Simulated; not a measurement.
We consider cubic perovskite LaAlO₃ (cubic high-temperature phase), described by PBE (plane waves, PAW).

Numerical settings: plane-wave cutoff 520 eV, 6×6×6 k mesh, scalar-relativistic PAW data made under PBE.

Computed at the level's own relaxed cell.

Hill averages of the elastic tensor: K = 192.1 GPa, G = 128.6 GPa. Volume 11.083 Å³/atom, mean atomic mass 42.777 u.

### Question
Work out the density, the sound velocities of a polycrystal and the elastic Debye temperature at this level.

### Answer
ρ = 1.66054 × 42.777/11.083 = 6.409 g/cm³. v_l = √[(K + 4G/3)/ρ] = 7.532 km/s and v_t = √(G/ρ) = 4.479 km/s. The mean follows from 3/v_m³ = 1/v_l³ + 2/v_t³: v_m = 4.959 km/s. Θ_D = (ħ/k_B) v_m (6π²/V)^(1/3) = 76.38 K Å s/km × 4.959 × 1.7482 Å⁻¹ = 662 K, counting all atoms of the cell.

Note: the relaxation could not lower the start's symmetry, so the cell can be a saddle point above a distorted one.
